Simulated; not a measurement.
Take HfSi2 (space group Cmcm, No. 63; a = 3.650 Å, b = 14.350 Å, c = 3.635 Å) as the base.

Structures relaxed with PBEsol (PAW, scalar-relativistic without spin-orbit coupling).

Base:

Simulated powder pattern, Cu Kα1, λ = 1.54056 Å (kinematic, ideal powder, no thermal factors, no anomalous dispersion; the 10 strongest lines at most, above 2 %, up to 2θ = 90°):

```csv
2θ (°),I/Imax (%),hkl
24.80,25,(040)
25.15,43,(110)
27.48,65,(021)
35.37,24,(111)
37.58,17,(060)
39.71,100,(131)
39.93,31,(150)
45.35,17,(061)
49.93,15,(200)
57.93,18,(221)
```

One thing is altered: full substitution Si → H, then cell and atoms are relaxed.

After the change:

Simulated powder pattern, Cu Kα1, λ = 1.54056 Å (kinematic, ideal powder, no thermal factors, no anomalous dispersion; the 10 strongest lines at most, above 2 %, up to 2θ = 90°):

```
2θ (°)  I/Imax (%)    hkl
------  ----------  -----
30.48           62  (110)
31.24           61  (040)
33.70          100  (021)
37.88           40  (130)
43.11           53  (111)
48.89           36  (131)
49.89           15  (150)
57.19           23  (061)
59.17           24  (151)
71.61           24  (221)
```

The indices refer to each structure's own conventional cell; one index is shown for lines that coincide.

Whether these cells are dynamically stable was not tested. As relaxed here, HfH2 is a hypothetical phase, not in the database extracts checked. The final runs are not spin-polarised.
